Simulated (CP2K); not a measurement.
Worked example: self-consistent single point of a (001) slab of MgO (cut from a parent of space group no. 225; 8 atoms in the cell) in CP2K.

Level of theory: CP2K with PBE, GPW, DZVP-MOLOPT-SR-GTH basis, GTH-PBE potentials (GTH_POTENTIALS).

The change in words: vacuum of 5 angstrom (first run: 14 Å). Reference geometry:
```yaml
crystal:
  lattice:
    - [2.96799, 0.00000, 0.00000]
    - [-2.96799, 2.96799, 0.00000]
    - [0.00000, 0.00000, 20.29598]
  atoms:
    - { symbol: Mg, position: [0.00000, 0.00000, 0.44830] }
    - { symbol: Mg, position: [0.00000, 0.50000, 0.34490] }
    - { symbol: Mg, position: [0.00000, 0.00000, 0.65510] }
    - { symbol: Mg, position: [0.00000, 0.50000, 0.55171] }
    - { symbol: O, position: [0.00000, 0.50000, 0.44830] }
    - { symbol: O, position: [0.00000, 0.00000, 0.34490] }
    - { symbol: O, position: [0.00000, 0.50000, 0.65510] }
    - { symbol: O, position: [0.00000, 0.00000, 0.55171] }
```

Reference input (self-consistent single point, DFT PBE, GPW, DZVP-MOLOPT-SR-GTH basis, GTH-PBE potentials (GTH_POTENTIALS)): CUTOFF = 1000 Ry; REL_CUTOFF = 50 Ry; SMEAR/METHOD = FERMI_DIRAC; ELECTRONIC_TEMPERATURE = 232.09 K; KPOINTS/SCHEME = MONKHORST-PACK 5 5 1; XC_FUNCTIONAL = PBE; Mg/BASIS_SET = DZVP-MOLOPT-SR-GTH-q10; Mg/POTENTIAL = GTH-PBE-q10; O/BASIS_SET = DZVP-MOLOPT-SR-GTH-q6; O/POTENTIAL = GTH-PBE-q6; METHOD = GPW; EPS_DEFAULT = 1e-10. This run's input differs from it in these lines:

```diff
@@ -65,3 +65,3 @@
       B -2.96798900 2.96798900 0.00000000
-      C 0.00000000 0.00000000 20.29598200
+      C 0.00000000 0.00000000 11.29597600
       PERIODIC XYZ
@@ -70,10 +70,10 @@
       SCALED
-      Mg       0.00000000     0.00000000     0.44830000
-      Mg       0.00000000     0.50000000     0.34489600
-      Mg       0.00000000     0.00000000     0.65510400
-      Mg       0.00000000     0.50000000     0.55170500
-      O        0.00000000     0.50000000     0.44830000
-      O        0.00000000     0.00000000     0.34489600
-      O        0.00000000     0.50000000     0.65510400
-      O        0.00000000     0.00000000     0.55170500
+      Mg       0.00000000     0.00000000     0.40710800
+      Mg       0.00000000     0.50000000     0.22131800
+      Mg       0.00000000     0.00000000     0.77868200
+      Mg       0.00000000     0.50000000     0.59290100
+      O        0.00000000     0.50000000     0.40710800
+      O        0.00000000     0.00000000     0.22131800
+      O        0.00000000     0.50000000     0.77868200
+      O        0.00000000     0.00000000     0.59290100
     &END COORD
```

Output (repeated stretches shortened):

```
 SCF WAVEFUNCTION OPTIMIZATION

  Step     Update method      Time    Convergence         Total energy    Change
     1 NoMix/Diag. 0.20E+00      -     2.02792595      -318.6108476550 -3.19E+02
     2 Broy./Diag. 0.20E+00      -     0.09823865      -309.8342676725  8.78E+00
     3 Broy./Diag. 0.20E+00      -     0.22950618      -314.0609752620 -4.23E+00
     4 Broy./Diag. 0.20E+00      -     0.00584494      -317.8504226701 -3.79E+00
     5 Broy./Diag. 0.20E+00      -     0.03100903      -317.3152531825  5.35E-01
     6 Broy./Diag. 0.20E+00      -     0.00311520      -317.7298526889 -4.15E-01
   [... 20 lines left out ...]
    27 Broy./Diag. 0.20E+00      -     0.00000529      -317.6919677749  6.80E-05
    28 Broy./Diag. 0.20E+00      -     0.00000161      -317.6920141420 -4.64E-05
    29 Broy./Diag. 0.20E+00      -     0.00000166      -317.6920428735 -2.87E-05
    30 Broy./Diag. 0.20E+00      -     0.00000097      -317.6920444431 -1.57E-06
  *** SCF run converged in    30 steps ***

  Overlap energy of the core charge distribution:               0.00000000000000
  Self energy of the core charge distribution:               -751.49164914749406
  Core Hamiltonian energy:                                    221.20657476458896
  Hartree energy:                                             261.67079583050912
  Exchange-correlation energy:                                -49.07776589073367
  Electronic entropic energy:                                  -0.00000000000000
  Fermi energy:                                                 0.21096692234491

  Total energy:                                              -317.69204444312965
  Total energy (extrapolated to T->0):                       -317.69204444312965

   [... lines left out ...]

 STRESS| Analytical stress tensor [bar]
 STRESS|                        x                   y                   z
 STRESS|      x        1.95059145845E+04  -2.41639295425E+03   8.99551673753E-08
 STRESS|      y       -2.41639295425E+03   1.64944221148E+04  -2.83244234831E-07
 STRESS|      z        8.99551673753E-08  -2.83244234831E-07   6.03795665234E+04
 STRESS| 1/3 Trace                                             3.21266344075E+04
```

The run converged in 30 iterations. Against the reference run the gap on the mesh goes from 3.650 to 3.055 eV. The free energy falls by 2.8 meV/atom and the largest force goes from 0.724 to 0.565 eV/Å, but neither change should be read as an effect of the vacuum: the new cell also moves the atoms relative to the real-space grid. The force on an inner Mg atom even changes sign, from -0.72 to 0.37 eV/Å along z, while those on O barely move, which points to grid error in the Mg forces.

The starting cell has typed, rounded lattice constants, without a prior relaxation at this level. The slab is cut from that crystal, and its faces are unrelaxed. Its lattice was rescaled by up to half a per cent. Spin polarisation is off, though cut faces can carry moments; a gap of a slab can lie between surface states. Values carry the incompleteness of an atom-centred basis.

Cost on one core of a shared machine: roughly 3 min.
